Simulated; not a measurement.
# PBE-D3(BJ) against r2SCAN+rVV10: PbI2, isotropic strain −0.68 %

The reference is PbI₂ in the CdI2 type structure (space group P-3m1, No. 164; a = 4.559 Å, c = 6.973 Å).

(Cell as relaxed with PBE-D3(BJ).)

Levels (PAW, earlier PAW set): PBE-D3(BJ) (420 eV, scalar-relativistic without spin-orbit coupling); r2SCAN+rVV10 (500 eV, without spin-orbit coupling).

Each level relaxes its own structure.

```tsv
base	PBE-D3(BJ)	r2SCAN+rVV10
volume per atom	41.84 Å³	42.36 Å³
lattice parameter a	4.559 Å	4.560 Å
band gap	2.19 eV	2.59 eV
```

One thing is altered: the cell is scaled by 0.9932 in all directions, atoms relaxed at fixed cell.

| quantity | PBE-D3(BJ) | r2SCAN+rVV10 |
|---|---|---|
| band gap | 2.15 eV | 2.55 eV |
| hole mass | 0.54 mₑ along k, 0.61 mₑ across (at A) | 0.56 mₑ along k, 0.80 mₑ across (at A) |
| energy relative to the base (free energy F) | +0.8 meV/atom | +0.8 meV/atom |

PBE-D3(BJ)'s band gap lies 0.40 eV below r2SCAN+rVV10's; the two agree on the energy relative to the base. Neither level is exact; r2SCAN+rVV10 is the comparison here, not a measurement.

With I and Pb present, leaving out spin-orbit coupling can change the band edges. Effective masses come from finite differences of ±0.01 Å⁻¹. Along k means along the line from Γ to the band edge. No phonon test of stability was made.
